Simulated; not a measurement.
A computed series for CsSnBr3: pressure series

The reference is CsSnBr3 in the cubic perovskite structure (space group Pm-3m, No. 221; a = 5.828 Å).

Cell and atoms are relaxed at each pressure.

All numbers come from r2SCAN, no spin-orbit coupling.

```csv
change,band gap,lattice parameter a
base,0.64 eV,5.828 Å
pressure −2 GPa,1.24 eV,6.066 Å
pressure −1 GPa,0.92 eV,(withheld)
pressure 0.3 GPa,0.57 eV,(withheld)
pressure 0.7 GPa,0.47 eV,5.771 Å
pressure 1.5 GPa,0.28 eV,5.713 Å
pressure 3 GPa,zero,5.623 Å
pressure 5 GPa,zero,5.527 Å
pressure 7.5 GPa,zero,5.432 Å
pressure 10 GPa,zero,5.353 Å
```

Some entries are withheld; estimate them.


- pressure −1 GPa, lattice parameter a: 5.929 Å
- pressure 0.3 GPa, lattice parameter a: 5.803 Å

The mesh was chosen for an insulator and is coarse for the gapless case. Load acts through the strain it causes; cell and atoms are relaxed under it. No phonon test of stability was made. Competing high-pressure phases were not computed. The final runs are not spin-polarised. Many cubic perovskites are stable only at high temperature; tilts and polar distortions were not tested. A zero or small gap of CsSnBr3 under pressure 1.5 GPa, CsSnBr3 under pressure 3 GPa, CsSnBr3 under pressure 5 GPa and CsSnBr3 under pressure 7.5 GPa can be the functional's error rather than a property of the material.
